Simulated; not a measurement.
Take GaN in the zinc blende structure (space group F-43m, No. 216) as the base.

```yaml
crystal:
  lattice:
    - [0.00000, 2.27425, 2.27425]
    - [2.27425, 0.00000, 2.27425]
    - [2.27425, 2.27425, 0.00000]
  atoms:
    - { symbol: Ga, position: [0.00000, 0.00000, 0.00000] }
    - { symbol: N, position: [0.25000, 0.25000, 0.25000] }
```

Cartesian axes are those of the cell as printed.

All numbers come from PBE, PAW, 420 eV (no SOC).

Before the change:

* **Band gap**: 1.54 eV

Now apply this change: uniaxial strain ε_zz = +0.50 %, all other strain components held at zero; the atoms relax in the strained cell.

Problem. Predict the new stress and band gap.

Solution. The stress (xx, yy, zz, yz, xz, xy; compression positive) amounts to (-0.64, -0.64, -1.26, 0.00, 0.00, 0.00) GPa; the band gap falls by 0.04 eV (1.54 eV → 1.50 eV).

Gaps are Kohn–Sham eigenvalue differences; semilocal functionals usually give less than the measured gap. Whether these cells are dynamically stable was not tested. This is not the structure that GaN has at room temperature and ambient pressure.
